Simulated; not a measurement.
Functionals compared on the (000-1) surface of wurtzite AlN, N-terminated, 2x2 with 3 NH2 on 4 top atoms (bottom of the slab: 3 H on 4 bottom sites), in the program (plane waves, PAW). The structure was relaxed with PBE; the other rows are single points on it. Cutoff 420 eV (500 eV for r2SCAN). HSE06 used the coarser mesh 3x3x1.

Model: 52-atom slab, 14.2 Å thick at the start with caps and adatoms, 4x4x1 mesh, Fermi-Dirac 0.025 eV, dipole correction, 8 atoms held, the rest relaxed; no symmetry held; no spin, no spin-orbit, no U. It is one candidate, not shown to be the stable structure of the face. These notes are the PBE run's.

```csv
functional,gap of the slab on its k-mesh (eV),highest filled level below the top vacuum level (eV),rough cost of the single point
PBE,2.41,3.61,–
r2SCAN,(withheld),(withheld),roughly 4 core-minutes
```

Question: What belongs in the gaps?

Answer: 
- r2SCAN, gap of the slab on its k-mesh (eV): 2.93
- r2SCAN, highest filled level below the top vacuum level (eV): 3.78

The program is a quantum-chemistry and plane-wave code.
